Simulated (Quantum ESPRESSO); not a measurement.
One base run on FePd3 (Pm-3m, 4 atoms in the cell) and variants with one or two settings moved

```xyz
4
Lattice="3.9295 0.0000 0.0000 0.0000 3.9295 0.0000 0.0000 0.0000 3.9295" Properties=species:S:1:pos:R:3 pbc="T T T"
Fe     0.0000     0.0000     0.0000
Pd     0.0000     1.9648     1.9648
Pd     1.9648     0.0000     1.9648
Pd     1.9648     1.9648     0.0000
```
Moments meant for the start (each program seeds them in its own way; μB, in the order of the atoms Fe Pd Pd Pd): 4.0 1.0 1.0 1.0.

Base run A: PBE, PSlibrary PAW (PBE) pseudopotentials run with Quantum ESPRESSO, self-consistent single point.

Its settings: ecutwfc = 55 Ry; ecutrho = 660 Ry; occupations = smearing; smearing = cold; degauss = 0.0073499 Ry; nspin = 2; potentials = {Fe: Fe.pbe-n-kjpaw_psl.1.0.0.UPF, Pd: Pd.pbe-n-kjpaw_psl.1.0.0.UPF}; K_POINTS = automatic 8 8 8 0 0 0; conv_thr = 1e-10 Ry; mixing_beta = 0.2.

The starting cell comes from a database of computed structures (which also holds hypothetical and non-ambient phases and stackings), without a prior relaxation at this level. Its lattice was rescaled by a random factor within 2.5 % of one. The magnetic order is the one reached from the typed start; others were not searched systematically. In the base run, with a pressure of about -4 GPa the cell is away from its equilibrium volume at this level.

ΔF is the free energy per atom less that of run A. A dash stands where there is no value to compare (another energy zero or no entropy term, no result, no spin, no clean gap, or a mesh too coarse for one). Total energies depend on the potentials, the functional and any Hubbard or dispersion term, so they are compared only between runs that share all of them.

```tsv
run	change	ΔF (meV/atom)	pressure (GPa)	size of the net moment (μB/atom)	k-points
A	base	0.00	-4.23	1.05	35
B	conv_thr: 1e-10 Ry → 7.3e-14 Ry	0.00	-4.23	1.05	35
C	degauss: 0.0073499 Ry → 0.0147 Ry	0.25	-4.27	1.06	35
D	nbnd: default → 23	0.00	-4.23	1.05	35
E	ecutrho: 660 Ry → 165 Ry	-1.32	-4.18	1.05	35
F	vdw_corr: default → grimme-d3; dftd3_version: default → 3; dftd3_threebody: default → false [PBE-D3(0)]	–	-9.73	1.05	35
G	K_POINTS: automatic 8 8 8 0 0 0 → automatic 5 5 5 0 0 0	-3.5	-4.13	1.11	10
H	lattice scaled by 1.03; ecutwfc: 55 Ry → 33 Ry; ecutrho: 660 Ry → 396 Ry	147.2	-14.85	1.05	35
```

Run F against A: The pressure goes from -4.23 to -9.73 GPa and the size of the net moment stays at 1.05 μB/atom.

Run E against A: The free energy drops by 1.3 meV/atom, the pressure moves little (-4.23 to -4.18 GPa) and the size of the net moment stays at 1.05 μB/atom.
